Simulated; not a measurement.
Consider the following.

```
SnSe
1.0
    4.39198     0.00000     0.00000
    0.00000     4.39198     0.00000
    2.19599    -2.19599     2.99242
Sn Se
1 1
Direct
  0.00000   0.00000   0.00000
  0.50000   0.50000   0.00000
```

No spin polarisation.

Level of theory: r2SCAN/PAW, no SOC, earlier PAW set. k-mesh 10×10×10 (Γ-centred); smearing 0.05 eV (Fermi–Dirac).

**Question.** Predict the in-plane stress and space group.

**Answer.** 
- Mean in-plane stress (compression positive) = -3.8 GPa
- Space group = I4/mmm (No. 139)

The cells carry an imposed strain or load. Stability against distortions was not tested. The cell was made from SnSe in the rock salt structure (space group Fm-3m, No. 225) by this change: biaxial strain +3.19 %, plane normal [001], relaxed out of plane.
